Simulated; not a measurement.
Zinc-blende ZnO (metastable phase), treated with PBE (plane waves, PAW).

Settings: plane-wave cutoff 520 eV, 12×12×12 k mesh, Fermi–Dirac smearing 0.01 eV, scalar-relativistic PAW data made under PBE.

Pressure at four volumes; x = ln(V/12.308 Å³). One pressure is withheld.

| V (Å³/atom) | x | P (GPa) |
|---|---|---|
| 11.570 | -0.0618 | 9.18 |
| 12.308 | 0.0000 | 0.00 |
| 12.800 | 0.0392 | -4.65 |
| 13.046 | 0.0582 | ? |

Pass a parabola P(x) through the three rows shown, estimate the bulk modulus and its pressure derivative near zero pressure, and predict the withheld pressure.

Slopes between the rows: (0.00 − (9.18))/(0.0000 − (-0.0618)) = -148.54 and (-4.65 − (0.00))/(0.0392 − (0.0000)) = -118.62 GPa. Their difference over the span 0.1010 is c = 29.92/0.1010 = 296.2 GPa, so P(x) = 9.18 + (-148.54)(x − (-0.0618)) + 296.2 (x − (-0.0618))(x − (0.0000)). At the middle row B = −dP/dx = −[-148.54 + 296.2 × 0.0618] = 130.2 GPa, and B′ = dB/dP = 2c/B = 4.5. At x = 0.0582 the parabola gives -6.58 GPa; the run gives -6.62 GPa. The Birch–Murnaghan fit to the energies at all volumes has B0 = 129 GPa and B′ = 4.4.

Note: the relaxation could not lower the start's symmetry, so the cell can be a saddle point above a distorted one.
